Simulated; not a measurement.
Start from TaC in the rock salt structure (space group Fm-3m, No. 225; a = 4.476 Å; relaxed with 0.1 eV smearing). Axes: x, y, z lie along the cube axes.

(Cell as relaxed with PBE.)

Levels (PAW, earlier PAW set): PBE (420 eV, spin-orbit coupling left out); r2SCAN (500 eV, spin-orbit coupling left out).

Each level relaxes its own structure.

| base | PBE | r2SCAN |
|---|---|---|
| volume per atom | 11.21 Å³ | 11.11 Å³ |
| lattice parameter a | 4.476 Å | 4.463 Å |
| band gap | zero | zero |

One thing is altered: uniaxial stress, 8 GPa compression along x, with the cell and atoms free to relax against it.

```csv
quantity,PBE,r2SCAN
mean lateral Poisson ratio,0.15,…
energy relative to the base (free energy F),+3.0 meV/atom,…
```

Question: What does r2SCAN give?

Answer: 
- mean lateral Poisson ratio, r2SCAN: 0.15
- energy relative to the base (free energy F), r2SCAN: +2.9 meV/atom

The two agree on the mean lateral Poisson ratio. Neither level is exact; r2SCAN is the comparison here, not a measurement.

Load acts through the strain it causes; cell and atoms are relaxed under it. Beyond what the load breaks, stability against distortions was not tested. The final runs are not spin-polarised. An odd electron count without spin: TaC.
